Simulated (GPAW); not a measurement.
**One base run on a (001) slab of CuZn (cut from a parent of space group no. 221; 6 atoms in the cell) and variants with one to three settings moved**

```xyz
6
Lattice="2.9532 0.0000 0.0000 0.0000 2.9532 0.0000 0.0000 0.0000 19.3750" Properties=species:S:1:pos:R:3 pbc="T T T"
Zn     1.4766     1.4766     6.0000
Zn     1.4766     1.4766     8.9500
Zn     1.4766     1.4766    11.9000
Cu     0.0000     0.0000     7.4750
Cu     0.0000     0.0000    10.4250
Cu     0.0000     0.0000    13.3750
```

Base run A: PBE, GPAW PAW datasets PBE (gpaw-data 1.0.1) in GPAW 25.7.0, self-consistent single point.

Its settings: mode = pw; ecut = 850 eV; xc = PBE; kpts = 6 6 1; mesh shift (steps) = 0 0 0; occupations.name = methfessel-paxton; occupations.width = 0.272 eV; occupations.order = 0; nbands = -14; convergence.density = 1e-05 e/electron; convergence.energy = 1e-05 eV/electron; symmetry.symmorphic = false; symmetry.tolerance = 0.0005; maxiter = 120.

The starting cell has typed, rounded lattice constants, without a prior relaxation at this level. The slab is cut from that crystal, and its faces are unrelaxed. Its lattice was rescaled in the plane by a random factor within 2.5 % of one. Spin polarisation is off. The two faces of this cut differ, and no dipole correction was used. Without a gap this mesh is coarse (it stands for a supercell whose shortest in-plane vector is 18 Å).

ΔF is the free energy per atom less that of run A. A dash stands where there is no value to compare (another energy zero or no entropy term, no result, no spin, no clean gap, or a mesh too coarse for one). 

Run A gave: largest force (eV/Å) 0.540; k-points 10; ending converged.

Runs:
- B: kpts: 6 6 1 → 8 8 1; occupations.width: 0.272 eV → 0.03 eV
- C: occupations.name: methfessel-paxton → marzari-vanderbilt; occupations.width: 0.272 eV → 0.3 eV; occupations.order: 0 → default
- D: kpts: 6 6 1 → 4 4 1
- E: nbands: -14 → -4
- F: ecut: 850 eV → 510 eV
- G: occupations.width: 0.272 eV → 0.3 eV
- H: convergence.bands: default → all
- I: mixer.beta: default → 0.02
- J: mixer.beta: default → 0.05; mixer.weight: default → 20
- K: mixer.beta: default → 0.05; mixer.nmaxold: default → 12

Q: What does run C change against A?

A: The free energy rises by 5.4 meV/atom and the largest force goes from 0.540 to 0.576 eV/Å.

Q: What does run G change against A?

A: The free energy falls by 1.0 meV/atom and the largest force hardly changes (0.540 to 0.536 eV/Å).

| run | ΔF (meV/atom) | largest force (eV/Å) | k-points | ending |
|---|---|---|---|---|
| A | 0.00 | 0.540 | 10 | converged |
| B | 6.6 | 0.411 | 15 | converged |
| C | 5.4 | 0.576 | 10 | converged |
| D | -36.5 | 0.612 | 6 | converged |
| E | 0.00 | 0.541 | 10 | converged |
| F | 22.6 | 0.542 | 10 | converged |
| G | -1.04 | 0.536 | 10 | converged |
| H | – | – | 10 | not converged |
| I | 0.00 | 0.541 | 10 | converged |
| J | 0.00 | 0.540 | 10 | converged |
| K | 0.00 | 0.540 | 10 | converged |
